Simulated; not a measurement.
What biaxial strain +3.00 %, plane normal [001], relaxed out of plane does to ZnSiP2

The reference is ZnSiP2 in the chalcopyrite structure (space group I-42d, No. 122; a = 5.419 Å, c = 10.540 Å). Axes: x, y, z lie along a, b, c of the conventional cell.

One thing is altered: biaxial strain +3.00 %, plane normal [001], relaxed out of plane (Cartesian); in-plane vectors clamped, the third vector and the atoms free.

Calculations: PBE, PAW, 420 eV (spin-orbit coupling left out). Settings: 9×9×9 k-points, 0.05 eV Fermi–Dirac smearing.

```tsv
quantity	base	changed	shift
volume per atom	19.34 Å³	19.94 Å³	+0.60 Å³
space group	I-42d (No. 122)	I-42d (No. 122)	–
shortest interatomic distance	2.272 Å	2.288 Å	+0.016 Å
energy relative to the base (free energy F)	0 meV/atom	+14 meV/atom	+14 meV/atom
pressure (mean of the normal stresses, compression positive)	0.00 GPa	-2.41 GPa	-2.41 GPa
band gap	1.36 eV	1.08 eV	-0.28 eV
gap character	direct at Γ	direct at Γ	–
width of the top valence band	1.19 eV	1.25 eV	+0.066 eV
hole mass	0.16 mₑ along c, 0.40 mₑ across (at Γ)	0.15 mₑ out of plane, 0.39 mₑ in plane (at Γ)	–
valence-band top at Γ (three highest levels, from the VBM)	0.00, -0.13, -0.13 eV	0.00, -0.36, -0.36 eV	–
out-of-plane strain	–	-2.83 %	–
ratio −ε⊥/ε∥	–	0.94	–
mean in-plane stress (compression positive)	–	-3.6 GPa	–
```

Masses are band curvatures over ±0.01 Å⁻¹ around the edge. No phonon test of stability was made.
